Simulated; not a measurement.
The starting structures come from a database of crystals and need not be the phases stable at ambient conditions.

 Where the default PAW files enter, the runs use the earlier of the program's two default sets.

## Evanescent states of MgSe (P6_3mc, wurtzite, not sure to be the ambient phase, 4 atoms a cell, 26.3 Å³ an atom) along the normal of (111)

These are r2SCAN (plane waves, PAW) values and carry that method's errors.

No gap correction and no spin-orbit coupling.

Energies count from the valence-band top; κ is the least over a 6×4 mesh across the current.

```
E (eV)  κ (1/Å)  where
------  -------  -----
0.08      0.092      Γ
0.24      0.132      Γ
0.40      0.157      Γ
0.56      0.176      Γ
0.72      0.191      Γ
0.88          ?      Γ
1.04          ?      Γ
1.20          ?      Γ
1.36          ?      Γ
1.52          ?      Γ
1.68          ?      Γ
1.84          ?      Γ
2.00          ?      Γ
2.16          ?      Γ
2.32          ?      Γ
2.48          ?      Γ
2.64      0.179      Γ
2.80      0.162      Γ
2.96      0.141      Γ
3.12      0.112      Γ
3.28      0.066      Γ
```

**Question.** Complete the blanks.

**Answer.** 
- 0.88, κ (1/Å): 0.202
- 1.04, κ (1/Å): 0.210
- 1.20, κ (1/Å): 0.216
- 1.36, κ (1/Å): 0.220
- 1.52, κ (1/Å): 0.221
- 1.68, κ (1/Å): 0.221
- 1.84, κ (1/Å): 0.219
- 2.00, κ (1/Å): 0.216
- 2.16, κ (1/Å): 0.210
- 2.32, κ (1/Å): 0.202
- 2.48, κ (1/Å): 0.192
